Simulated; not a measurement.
A self-consistent single point of BN (F-43m, 2 atoms in the cell) with the unnamed code.

Level of theory: LDA (PW92), PAW files made with PBE (plane waves; the unnamed code).

```
BN
1.0
    0.00000     1.79251     1.79251
    1.79251     0.00000     1.79251
    1.79251     1.79251     0.00000
B N
1 1
Direct
  0.00000   0.00000   0.00000
  0.75000   0.75000   0.75000
```

Reference input (self-consistent single point, DFT, PBE, plane waves, PAW files): basis.ecutwfc = 420 eV; kpoints.mp_grid.grid = 13 13 13; hamiltonian.xc = pbe; hamiltonian.pseudopotentials = {kind: paw} (the program's default PAW files); scf.occupations.method = fixed. This run's input differs from it in these lines:

Unnamed-code input:
```diff
@@ -13,3 +13,3 @@
 hamiltonian:
-  xc: pbe
+  xc: lda
   pseudopotentials: { paw: { folder: ./paw }, kind: paw }
```

Output, abridged:

```
SCF iter   1: F=—  HF=-527.242463 eV  |F-HF|=—  |Δ(HF+E_count)|=         —  Δρ=1.49e-1  dr2=2.03e0  ethr=3.10e-3  ⟨swp⟩=3.8  Hψ=3823  notcnv=0  defer=132
all-band conjugate gradients solve this SCF's bands
preconditioner: auto → none
SCF iter   2: F=—  HF=-526.554781 eV  |F-HF|=—  |Δ(HF+E_count)|=   6.88e-1  Δρ=6.46e-2  dr2=2.67e-1  ethr=3.10e-3  ⟨swp⟩=2.1  Hψ=1964  notcnv=0  defer=27
SCF iter   3: F=—  HF=-526.480664 eV  |F-HF|=—  |Δ(HF+E_count)|=   7.41e-2  Δρ=2.18e-2  dr2=3.35e-2  ethr=3.10e-3  ⟨swp⟩=3.0  Hψ=1189  notcnv=0  defer=135
SCF iter   4: F=—  HF=-526.470910 eV  |F-HF|=—  |Δ(HF+E_count)|=   9.75e-3  Δρ=2.90e-3  dr2=3.28e-4  ethr=4.19e-4  ⟨swp⟩=3.0  Hψ=1187  notcnv=0  defer=155
SCF iter   5: F=—  HF=-526.470890 eV  |F-HF|=—  |Δ(HF+E_count)|=   2.02e-5  Δρ=1.68e-4  dr2=1.45e-6  ethr=4.10e-6  ⟨swp⟩=3.0  Hψ=1075  notcnv=0  defer=159
SCF iter   6: F=—  HF=-526.470890 eV  |F-HF|=—  |Δ(HF+E_count)|=   3.34e-7  Δρ=1.48e-5  dr2=5.50e-9  ethr=1.25e-9  ⟨swp⟩=5.6  Hψ=3455  notcnv=0
SCF iter   7: F=-526.470890 eV  HF=-526.470890 eV  |F-HF|=1.71e-11  |Δ(HF+E_count)|=  7.21e-11  Δρ=7.78e-7  dr2=3.84e-11  ethr=6.88e-11  ⟨swp⟩=2.0  Hψ=2016  notcnv=0
SCF 1 converged in 7 iterations: F = -526.470890 eV  dr2 = 3.84e-11
Free energy (F): -526.470890 eV
Internal energy: -526.470890 eV  (E = F + TS)
E sigma→0 (E₀):  -526.470890 eV
Fermi energy:    11.318232 eV
--- Forces (eV/Å), atoms counted from 1 ---
  atom   1  B     -0.00000000     0.00000000    -0.00000000
  atom   2  N      0.00000000     0.00000000     0.00000000
--- Stress (GPa, compression-positive) ---
       -1.733497      -0.000000      -0.000000
       -0.000000      -1.733497       0.000000
       -0.000000       0.000000      -1.733497
  P = ⅓ Tr σ = -1.7335 GPa (-17.335 kbar)
  The stress holds the Pulay correction. Without it, at fixed plane waves, as pw.x and ABINIT print it: P = -2.5466 GPa
```

The run converged in 7 iterations. Against the reference run the pressure goes from 12.80 to -1.73 GPa and the gap on the mesh goes from 4.568 to 4.460 eV.

The starting cell comes from a database of computed structures (which also holds hypothetical and non-ambient phases and stackings), without a prior relaxation at this level. Its lattice was rescaled by a random factor within 2.5 % of one. The unnamed code's pressure includes its estimate of the finite-basis (Pulay) stress. Without the estimate this run gives -2.55 GPa.
